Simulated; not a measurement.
## By hand: energy of one form of Zr over another

Subject: the energy of one form of Zr over another. The value is E(A) − E(B), in meV per atom.

A: Zr (diamond, Fd-3m), 2 atoms in the cell; this is a structure built by hand that this text hasn't matched to a measured one.
```yaml
crystal:
  lattice:
    - [0.00000, 3.14356, 3.14356]
    - [3.14356, 0.00000, 3.14356]
    - [3.14356, 3.14356, 0.00000]
  atoms:
    - { symbol: Zr, position: [0.00000, 0.00000, 0.00000] }
    - { symbol: Zr, position: [0.25000, 0.25000, 0.25000] }
```

B: Zr (hcp, P6₃/mmc), 2 atoms in the cell. Conventional cell: a = b = 3.231 Å, c = 5.177 Å, α = β = 90.00°, γ = 120.00°.

Method: PAW, neutral cells at 0 K with nuclei at rest, on structures from PBE. The program runs with its default PAW set. A dispersion term (D3(BJ), or D4 for r2SCAN) was computed beside these levels and is taken off wherever the name lacks it. No phonons were computed, so the higher form may be unstable once its symmetry is let go.

Total energies of the cells in eV, at zero smearing width. They compare only within one column; the weights balance every element.

```csv
cell,atoms,weight,PBE
A: Zr (diamond),2,+1,-8362.86611
B: Zr (hcp),2,−1,-8367.67060
```

PBE: (-8362.86611) − (-8367.67060) = 4.804 eV; dividing by 2 atoms gives 2402 meV/atom.

What follows from the PBE value: Against the thermal energy at 300 K, k_BT = 25.9 meV, the difference of 2402.2 meV per atom is 93 k_BT. To turn the order at 1000 K, where k_BT = 86.2 meV, the higher one would need 28 k_B per atom more entropy.
